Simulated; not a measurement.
An input for a slab of four close-packed indium layers alone, its cell and atoms frozen as in a contact stack with WSe2 (a hypothetical structure, since bulk indium is tetragonal):

Input:
```yaml
crystal:
  lattice:
    - [3.285476782, 0.0, 0.0]
    - [-1.642738391, 2.845306356, 0.0]
    - [0.0, 0.0, 32.401]
  atoms:
    - { symbol: In, position: [0.666666667, 0.333333333, 0.478869895] }
    - { symbol: In, position: [0.0, 0.0, 0.566564889] }
    - { symbol: In, position: [0.333333333, 0.666666667, 0.65140898] }
    - { symbol: In, position: [0.666666667, 0.333333333, 0.738666393] }
  symmetry: { detect: true }
basis:
  ecutwfc: 420
  ecutrho_ratio: 4
  xc_grid: 2
kpoints:
  mp_grid: { grid: [15, 15, 1] }
hamiltonian:
  xc: pbe
  dispersion: none
  pseudopotentials: { kind: paw }
scf:
  n_extra_bands: 16
  occupations: { method: fermi_dirac, width: 0.05 }
output:
  forces: true
  eigenvalues: true
efield:
  axis: 3
  dipole_correction: true
```

Computed with PBE (plane waves to 420 eV, PAW). Spin–orbit coupling is left out. Its k-point mesh 15×15×1, Fermi–Dirac width 0.05 eV. A dipole correction is on.

Q: What does the end of the output print (band table and long remarks left out, numbers rounded to eight decimals)?

A: 
```
SCF converged after 7 iterations
Free energy (F): -22390.994010 eV
Harris-Foulkes:  -22390.994010 eV  (|F-HF|=4.04e-9)
Internal energy: -22390.975596 eV  (E = F + TS)
E sigma→0 (E₀):  -22390.984803 eV
Entropy (-TS):   -0.018414 eV (-4.604 meV/atom)
Fermi energy:    1.047359 eV
Dipole field:    D = -0.000151 V/Å  (p = -0.000252 e·Å, saw-weighted, corrected)
Work function:   Φ+ = 3.8318 eV   Φ− = 3.8269 eV
Levels:          The Fermi level and band energies are counted from a zero that moves with the ramp; work functions are not
--- Per-component energies (eV) ---
  E_band       = -569.552575
  E_kinetic    = 963.878292
  E_local      = -66336.640282  (includes V_loc(G=0)·N_el)
  E_nonlocal   = 1464.015502
  E_hartree    = 32466.363425
  E_xc         = -863.142899
  E_vxc        = -398.647669  (∫ρ·V_xc dr)
  E_paw        = -16607.942769  (= ΣΔE_a)
  E_vpaw       = -1194.882818  (= ΣTr[D̂ρ^β])
  E_aug_tail   = 0.000102  (compensation charges beyond the density's cutoff)
  E_efield     = 0.000000  (sawtooth field / dipole correction)
  E_vefield    = 0.000028  (∫n·V_field dr)
  E_ewald      = 26522.493033
  E_smearing   = -0.018414  (= −TS)
  E_closure    = 0.000000  (closes the sum)
  Σ components = -22390.994010   (vs F -22390.994010, Δ=0.00e0)
--- Forces (eV/Å), atoms counted from 1 ---
  atom   1  In     0.00000000    0.00000000    -0.00801519
  atom   2  In     0.00000000    0.00000000    -0.03311321
  atom   3  In     0.00000000     0.00000000     0.01715254
  atom   4  In     0.00000000     0.00000000     0.02397640
  max |Σ_I F_I| component: 5.40e-7 eV/Å
```

Cost: very roughly 27 core-seconds.
